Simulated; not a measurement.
**Cl on the 1x1 (101) surface of anatase TiO2 (cut with top plane O), one in a 2x1 cell, started at the site 'bridge O-O (span 2.8 Å)'**

Host crystal: anatase TiO2, with a band gap (PBE, scalar-relativistic without spin-orbit coupling).

Level of theory: PBE (plane waves to 420 eV, PAW).

Set-up: 37 atoms, 9.4 Å thick at the start under the adsorbate (thin: gaps and levels are the slab's own); mesh 3x4x1; 0.01 eV smearing; dipole correction on; 14 atoms held, the rest relaxed; no symmetry held; spin-polarised, ending with about 1.0 μB a cell; orders that need a larger cell were not tried, no spin-orbit, no U, no dispersion correction. At the end it is bonded to Ti. In PBE it is, or lies within 0.03 eV of, the lowest of the starts that converged.

```
Item                                                                                                                                              Value
--------------------------------------------------------------------------------------  ---------------------------------------------------------------
adsorption energy against ½ Cl2(g)                                                                                                              0.92 eV
gap of the slab on its k-mesh                                                                                                                   0.92 eV
highest filled level below the top vacuum level                                                                                                 7.83 eV
change of the step from the bottom to the top vacuum level, against the clean slab                                                              0.40 eV
energy released by relaxation                                                                                                                   0.61 eV
height of the binding atom over the mean of the host atoms within 0.3 Å of the top one                                                          1.714 Å
magnetic moment of the cell                                                                                                                     1.00 μB
nearest host atoms of the binding atom                                                                           O at 2.35 Å, Ti at 2.55 Å, O at 3.16 Å
largest move of a host atom                                                                                                                      0.10 Å
note                                                                                    in the relaxation the adsorbate left its starting site by 1.0 Å
cost                                                                                                             about 50 core-minutes (a rough figure)
```

A negative adsorption energy means that the adsorbate is more stable on the surface than in its reference.
